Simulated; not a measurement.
```yaml
crystal:
  lattice:
    - [5.07884, 0.00609, 0.22927]
    - [0.00798, 5.07151, -0.36080]
    - [3.61951, -1.08535, 31.97475]
  atoms:
    - { symbol: Si, position: [0.08819, 0.12509, 0.14887] }
    - { symbol: Si, position: [0.85265, 0.63614, 0.03999] }
    - { symbol: Si, position: [0.64419, 0.15468, 0.09184] }
    - { symbol: Si, position: [0.10582, 0.66288, 0.20598] }
    - { symbol: O, position: [0.04805, 0.36358, 0.18712] }
    - { symbol: O, position: [0.33249, 0.18458, 0.11235] }
    - { symbol: O, position: [0.73518, 0.42849, 0.07269] }
    - { symbol: O, position: [0.81604, 0.09431, 0.12834] }
    - { symbol: O, position: [0.16521, 0.67814, 0.03722] }
    - { symbol: O, position: [0.14538, 0.85066, 0.16769] }
    - { symbol: O, position: [0.37807, 0.65964, 0.22643] }
    - { symbol: O, position: [0.68537, 0.91623, 0.05317] }
    - { symbol: Si, position: [0.85899, 0.27450, 0.37711] }
    - { symbol: Si, position: [0.54879, 0.76705, 0.26313] }
    - { symbol: Si, position: [0.41664, 0.30473, 0.32014] }
    - { symbol: Si, position: [0.96319, 0.79319, 0.42899] }
    - { symbol: O, position: [0.82257, 0.51282, 0.41579] }
    - { symbol: O, position: [0.10339, 0.33528, 0.34058] }
    - { symbol: O, position: [0.51146, 0.57974, 0.30148] }
    - { symbol: O, position: [0.58777, 0.24411, 0.35665] }
    - { symbol: O, position: [0.86184, 0.76952, 0.24267] }
    - { symbol: O, position: [0.91173, 0.00033, 0.39615] }
    - { symbol: O, position: [0.27029, 0.75171, 0.43182] }
    - { symbol: O, position: [0.45342, 0.06671, 0.28177] }
    - { symbol: Hf, position: [0.29759, 0.34355, 0.56339] }
    - { symbol: Hf, position: [0.73515, 0.39919, 0.63118] }
    - { symbol: Hf, position: [0.82001, 0.84412, 0.53983] }
    - { symbol: Zn, position: [0.41726, 0.77716, 0.47992] }
    - { symbol: O, position: [0.07614, 0.16379, 0.61783] }
    - { symbol: O, position: [0.61809, 0.13059, 0.57782] }
    - { symbol: O, position: [0.79533, 0.89583, 0.47745] }
    - { symbol: O, position: [0.17631, 0.03387, 0.52725] }
    - { symbol: O, position: [0.51917, 0.57498, 0.52600] }
    - { symbol: O, position: [0.95463, 0.57559, 0.57489] }
    - { symbol: O, position: [0.41723, 0.60795, 0.61711] }
    - { symbol: Hf, position: [0.12124, 0.47348, 0.74644] }
    - { symbol: Hf, position: [0.55527, 0.52015, 0.81409] }
    - { symbol: Hf, position: [0.64529, 0.96024, 0.72277] }
    - { symbol: Hf, position: [0.21389, 0.91209, 0.65511] }
    - { symbol: O, position: [0.89821, 0.28407, 0.79960] }
    - { symbol: O, position: [0.43755, 0.26179, 0.76068] }
    - { symbol: O, position: [0.52855, 0.14796, 0.66945] }
    - { symbol: O, position: [0.98993, 0.17183, 0.70837] }
    - { symbol: O, position: [0.32930, 0.72637, 0.70843] }
    - { symbol: O, position: [0.86733, 0.69967, 0.66912] }
    - { symbol: O, position: [0.77699, 0.70751, 0.76088] }
    - { symbol: O, position: [0.23633, 0.73252, 0.80019] }
    - { symbol: Hf, position: [0.93092, 0.58920, 0.92929] }
    - { symbol: Zn, position: [0.40923, 0.65683, 0.98928] }
    - { symbol: Hf, position: [0.45590, 0.09010, 0.90583] }
    - { symbol: Hf, position: [0.02811, 0.03305, 0.83799] }
    - { symbol: O, position: [0.78145, 0.53401, 0.99149] }
    - { symbol: O, position: [0.26283, 0.40044, 0.94176] }
    - { symbol: O, position: [0.34294, 0.26827, 0.85124] }
    - { symbol: O, position: [0.80507, 0.30316, 0.89116] }
    - { symbol: O, position: [0.13568, 0.85837, 0.89435] }
    - { symbol: O, position: [0.68224, 0.82429, 0.85221] }
    - { symbol: O, position: [0.60358, 0.85960, 0.94331] }
```

The first 24 atoms are the substrate (SiO2-cr), the rest the film (HfO2-o).

Values marked by level come from PBE (plane waves to 420 eV, PAW); HSE06 (plane waves to 420 eV, PAW). Geometries and values that name no level are of the first. Scalar-relativistic, without spin–orbit coupling; PBE gaps are too small against experiment. Its k-point mesh 5×5×1, Fermi–Dirac width 0.05 eV. HSE06 ran on meshes of its own (4×4×3, 3×3×3); its edges and gaps are taken over the mesh and over extra points off it, mostly where PBE has its edges.

Task: Describe the bonding at the interfaces and give the band alignment.

Result: A periodic stack without vacuum, polar orthorhombic HfO2 (1 0 0) on alpha cristobalite (0 0 1), 1 Zn on Hf sites and one O taken out at each interface (film strained to the substrate, started from cuts of the bulks and a machine-learned relaxation; slabs Si8O16 and Hf10Zn2O22, which can lie off the formulas): substrate slab Si8O16, film Hf10Zn2O22, surface cells [[0, 1], [-1, 0]] and [[0, 1], [-1, 0]], film strained by -0.4 and +0.3 %, outermost planes O/O and Hf/Hf as cut, which need not be the usual terminations and can put a slab off its formula.
interface area: 25.8 Å²
period: 31.62 Å
heights between the nearest atoms of the two slabs at the two interfaces: 1.44 and 1.45 Å
O–Si contacts across the interfaces within 1.22 times the sum of covalent radii: 2, mean 1.69 Å
O–Zn contacts across the interfaces within 1.22 times the sum of covalent radii: 2, mean 1.82 Å
PBE gap of the stack on the mesh, by band count: 3.45 eV
Fermi level over the substrate's valence edge (PBE): +1.84 eV
valence offset, film less substrate (PBE): -0.29 eV
conduction offset (PBE): -1.44 eV
valence offset, film less substrate (HSE06 edges on the PBE line-up): -0.06 eV
conduction offset (HSE06 edges on the PBE line-up): -1.34 eV
spin-polarised check at this geometry: falls back to no moment
levels of the stack inside the substrate's PBE gap at the listed points (of the film's bands or of the interfaces): 90
